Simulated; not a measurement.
Worked sum: formation energy of Be(B6N)2 (R-3m) from the elements

We look at the formation energy of Be(B6N)2 (R-3m) from the elements. Reaction: Be (hcp) + 12 B (R-3m) + N2 (gas) → Be(B6N)2 (R-3m). Negative: the products are lower in energy. The value is per atom of the solid.

Be(B6N)2 (R-3m), 15 atoms in the cell; this is a cell whose start was taken from, or built on, an entry of a structure database, and that this text hasn't matched to a measured one. Conventional cell: a = 5.4836 Å, b = 5.4836 Å, c = 12.5101 Å, α = 90.00°, β = 90.00°, γ = 120.00°.

The program with PAW potentials; structures come from PBE relaxations, nuclei static, no net charge. The program runs with its default PAW set. Other levels take these structures, unless marked own geometry. The lattices are those relaxed with PBE, so at other levels the solids can be strained, which adds to the spread. A dispersion term (D3(BJ), or D4 for r2SCAN) was computed beside these levels and is taken off wherever the name lacks it.

Total energies of the cells in eV, at zero smearing width. They compare only within one column; the weights balance every element.

| cell | atoms | weight | r2SCAN | r2SCAN (own geometry) |
|---|---|---|---|---|
| Be(B6N)2 (R-3m) | 15 | +2 | -2748.89399 | -2748.89939 |
| Be (hcp) | 2 | −1 | -186.67522 | -186.67523 |
| B (R-3m) | 12 | −2 | -1878.64446 | -1878.64800 |
| N2 (gas) | 2 | −2 | -769.61785 | -769.62400 |

r2SCAN: 2 × (-2748.89399) − (-186.67522) − 2 × (-1878.64446) − 2 × (-769.61785) = -14.588 eV; dividing by 30 atoms gives -0.49 eV/atom.

r2SCAN (own geometry): 2 × (-2748.89939) − (-186.67523) − 2 × (-1878.64800) − 2 × (-769.62400) = -14.580 eV; dividing by 30 atoms gives -0.49 eV/atom.

What follows from the r2SCAN value: A formula unit of Be(B6N)2 has 15 atoms, so it forms with -0.4863 × 15 = -7.295 eV, or -703.9 kJ/mol at 96.485 kJ/mol per eV.
